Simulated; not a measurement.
Base system: GaN in the zinc blende structure (space group F-43m, No. 216; a = 4.549 Å). Axes: x, y, z lie along the cube axes.

Level of theory: PBE/PAW, spin-orbit coupling left out, earlier PAW set.

Modification: uniaxial strain ε_zz = −1.02 %, all other strain components held at zero; the atoms relax in the strained cell.

Problem. Predict the stress tensor and what it implies for the stiffness.

Solution. Stress of the strained cell less that of the base (GPa, compression positive):
```
   1.39    0.00    0.00
   0.00    1.39    0.00
   0.00    0.00    2.60
```

Then −Δσ_ii/ε with ε = -0.0102 gives relaxed-ion elastic constants: C33 ≈ 255 GPa, C13 ≈ 136 GPa and C23 ≈ 136 GPa.

No phonon test of stability was made. This is not the structure that GaN has at room temperature and ambient pressure.
